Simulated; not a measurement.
The parent structure is HgSe in the zinc blende structure (space group F-43m, No. 216; a = 6.260 Å). Axes: x, y, z lie along the cube axes.

Structures relaxed with DFT with PBE, PAW potentials and a 420 eV plane-wave cutoff, no spin-orbit coupling.

Base:

Simulated powder pattern, Cu Kα, λ = 1.54184 Å (kinematic, ideal powder, no thermal factors, no anomalous dispersion; the 14 strongest lines at most, above 2 %, up to 2θ = 90°):

```tsv
2θ (°)	I/Imax (%)	hkl
24.63	100	(111)
28.52	16	(200)
40.77	68	(220)
48.21	51	(311)
50.50	4.8	(222)
59.02	12	(400)
64.93	21	(331)
66.84	6.4	(420)
74.21	24	(422)
79.57	16	(333)
88.32	8.0	(440)
```

After one change:

Simulated powder pattern, Cu Kα, λ = 1.54184 Å (kinematic, ideal powder, no thermal factors, no anomalous dispersion; the 14 strongest lines at most, above 2 %, up to 2θ = 90°):

```tsv
2θ (°)	I/Imax (%)
24.67	100
28.52	11
28.66	5.3
40.77	23
40.88	45
48.24	34
48.43	17
59.02	7.8
64.95	7.0
65.11	14
74.29	16
74.51	8.0
79.59	8.1
88.60	5.4
```

Question: Which of these changes matches the shifts?
(A) uniaxial strain ε_zz = +3.00 %
(B) uniaxial strain ε_zz = +2.50 %
(C) uniaxial strain ε_zz = −1.50 %
(D) uniaxial strain ε_zz = −0.50 %

Answer: D, uniaxial strain ε_zz = −0.50 %. Its volume per atom is 30.51 Å³ against 30.66 Å³, and its space group is I-4m2 (No. 119).

Stability against distortions was not tested. The final runs are not spin-polarised.
